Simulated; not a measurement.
Input and output of a self-consistent single point for Mn3Si (I4mm, 4 atoms in the cell) (unnamed code).

Computed with LDA (PW92), default PAW files made with PBE (plane waves; the unnamed code).

```
CELL_PARAMETERS angstrom
      0.00000     2.83039     2.83039
      2.83039     0.00000     2.83039
      2.83039     2.83039     0.00000
ATOMIC_POSITIONS crystal
  Mn 0.25000 0.25000 0.25000
  Mn 0.75000 0.75000 0.75000
  Mn 0.50883 0.50883 0.49117
  Si 0.00000 0.00000 0.00000
```
Moments meant for the start (each program seeds them in its own way; μB, in the order of the atoms Mn Mn Mn Si): 4.0 4.0 4.0 0.0.

Reference input (self-consistent single point, DFT, LDA (PW92), plane waves, default PAW files made with PBE): basis.ecutwfc = 30.9 Ry; kpoints.mp_grid.grid = 8 8 8; hamiltonian.xc = lda; hamiltonian.pseudopotentials = {kind: paw} (the program's default PAW files); magnetization.spin_polarized = true; scf.occupations.method = gaussian; scf.occupations.width = 0.0073 Ry. This run's input differs from it in these lines:

Unnamed-code input:
```diff
@@ -15,3 +15,3 @@
   mp_grid:
-    grid: [8, 8, 8]
+    grid: [13, 13, 13]
 hamiltonian:
@@ -24,3 +24,3 @@
   occupations:
-    method: gaussian
+    method: fermi_dirac
     width: 0.0073 Ry
```

The program printed (abridged):

```
SCF iter   1: F=—  HF=-12139.762256 eV  |F-HF|=—  |Δ(HF+E_count)|=         —  Δρ=3.64e-1 (↑3.64e-1 ↓2.29e-1)  dr2=7.71e0  dr2_m=3.60e1  M=2.138 μB ∫|m|=2.213 μB  β_m=0.30  ethr=3.10e-3  ⟨swp⟩=5.6  Hψ=52132  notcnv=0
Mixer restart at iter 1: flushing history
all-band conjugate gradients solve this SCF's bands
preconditioner: auto → Kerker (q_TF=auto, 2.764 Å⁻¹)
spin=Collinear: Kerker preconditioning applied to the charge; magnetization (m = ρ↑ − ρ↓) channel mixes plain (no charge-response kernel on spin).
   [... lines left out ...]
SCF iter  14: F=—  HF=-12133.739036 eV  |F-HF|=—  |Δ(HF+E_count)|=   3.12e-9  Δρ=4.35e-6 (↑2.27e-6 ↓4.35e-6)  dr2=1.09e-8  dr2_m=1.92e-9  M=1.213 μB ∫|m|=3.281 μB  β_m=0.81  ethr=1.36e-10  ⟨swp⟩=1.9  Hψ=17010  notcnv=0  defer=681
SCF iter  15: F=-12133.739036 eV  HF=-12133.739036 eV  |F-HF|=6.12e-9  |Δ(HF+E_count)|=   2.10e-9  Δρ=2.06e-6 (↑1.68e-6 ↓2.06e-6)  dr2=6.57e-9  dr2_m=1.02e-10  M=1.213 μB ∫|m|=3.281 μB  ethr=2.22e-11  ⟨swp⟩=7.2  Hψ=51645  notcnv=0
SCF 1 converged in 15 iterations: F = -12133.739036 eV  dr2 = 6.57e-9
WARN: the starting moments were not kept: 2 of 3 ended reversed and 1 kept their direction, counting a site from 0.1 μB …
Magnetization: 1.2130 μB (25.1065 up, 23.8935 down)
   [... lines left out ...]
Absolute magnetization: 3.2812 μB (∫|ρ↑−ρ↓|, with the PAW one-centre terms)
Free energy (F): -12133.739036 eV
Fermi energy:    17.502352 eV
   [... lines left out ...]
  atom   4  Si     0.00000000     0.00000000     0.06857102
--- Stress (GPa, compression-positive) ---
      -18.977223       0.000000      -0.000000
        0.000000     -18.977223       0.000000
       -0.000000      -0.000000     -19.020839
  P = ⅓ Tr σ = -18.9918 GPa (-189.918 kbar)
  The stress holds the Pulay correction. Without it, at fixed plane waves, as pw.x and ABINIT print it: P = -19.0613 GPa
```

The run converged in 15 iterations. Against the reference run the free energy falls by 14.7 meV/atom, the pressure goes from -18.33 to -18.99 GPa, the largest force hardly changes (0.230 to 0.231 eV/Å) and the size of the net moment goes from 0.27 to 0.30 μB/atom.

The starting cell comes from a database of computed structures (which also holds hypothetical and non-ambient phases and stackings), without a prior relaxation at this level. Its lattice was rescaled by up to half a per cent. One atom was moved a little off its site on purpose. The magnetic order is the one reached from the typed start; others were not searched systematically. The program warned that a starting moment was not kept. With a pressure of about -19 GPa the cell is away from its equilibrium volume at this level. The unnamed code's pressure includes its estimate of the finite-basis (Pulay) stress.

Cost on one core of a shared machine: roughly 2 min.
